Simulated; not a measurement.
**Effective masses and thermopower of SrO under load (space group R-3m)**

```
SrO
1.0
   -0.05996     2.55437     2.55437
    2.55437    -0.05996     2.55437
    2.55437     2.55437    -0.05996
Sr O
1 1
Cartesian
  0.00000   0.00000   0.00000
  2.52439   2.52439   2.52439
```

Method: PBE, rigid bands (plane waves, PAW, scalar-relativistic). Condition of this run: biaxial stress in (111) of -3.6 GPa (compression positive) (the target of the relaxation). How the cell was made: cell and atoms relaxed with PBEsol, then loaded as said.

The band gap is 3.26 eV. The electron conductivity mass (300 K, dilute) comes out as 0.53 mₑ and the hole conductivity mass (300 K, dilute) comes out as 1.59 mₑ. The effective density of states N_c (300 K) comes out as 3.4e19 cm⁻³, the effective density of states N_v (300 K) comes out as 7.1e19 cm⁻³ and the density-of-states mass, electrons comes out as 1.22 mₑ. The density-of-states mass, holes comes out as 2.0 mₑ and the Seebeck coefficient, n-type 1e19 cm⁻³, 300 K is -323 μV/K. The best n-type power factor at 300 K for τ = 10 fs (best axis; densities from 1e16 to 1e21 cm⁻³ tried, whether or not they can be reached) is 10.8 μW/(cm·K²) at 1e20 cm⁻³ and the Seebeck coefficient, p-type 1e19 cm⁻³, 300 K is 475 μV/K.

Rigid bands; masses and Seebeck coefficients take one relaxation time τ for all states and one kind of carrier; polarons and phonon drag are left out. Spin-orbit coupling is left out; where it splits the top of the valence band, N_v and the p-type Seebeck coefficient come out somewhat high without it. Geometry: cell and atoms relaxed with PBEsol.
